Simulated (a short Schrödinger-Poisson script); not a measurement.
From a short Schrödinger-Poisson script (our own, NumPy): one-band effective-mass equation with BenDaniel-Duke matching, electrons, heavy and light holes apart, hard walls at the outer ends, one valence edge for both holes (no strain splitting), no charge, excitons, band mixing or non-parabolicity; under a field the levels are quasi-bound states of a box, listed while three quarters of their weight lies within 4 nm of the wells.

Stack: single GaN/Al0.25Ga0.75N quantum well.

From the first side: 12 nm Al0.25Ga0.75N; 1.5 nm GaN, built-in field 1700 kV/cm; 12 nm Al0.25Ga0.75N.

The device is made up for the run: typed textbook-type constants, with dimensions and the other settings drawn at random. GaN: direct gap (eV) 3.43, conduction-band edge (eV) 0, electron mass (mₑ) 0.2, heavy-hole mass 1.9, light-hole mass 0.33. Al0.25Ga0.75N: direct gap (eV) 3.91, conduction-band edge (eV) 0.336, electron mass (mₑ) 0.23, heavy-hole mass 2.2, light-hole mass 0.4.

The valence-band edge of each layer lies one gap below its conduction-band edge. The electron's potential energy rises along the stack by the applied field and, inside the well alone, by the built-in field (unscreened; none in the barriers). Mesh 0.03 nm at interfaces.

Problem. Give the e1-hh1 transition at zero applied field (eV); the shift of e1-hh1 at 115 kV/cm (meV); the squared e1-hh1 overlap at zero applied field.

Solution. e1-hh1 transition at zero applied field (eV): 3.572; shift of e1-hh1 at 115 kV/cm (meV): -15.9; squared e1-hh1 overlap at zero applied field: 0.42. Excitons, screening of the built-in field, fields in the barriers and alloy fluctuations are left out, and strain enters only through the typed gaps and offsets, so measured lines lie elsewhere.
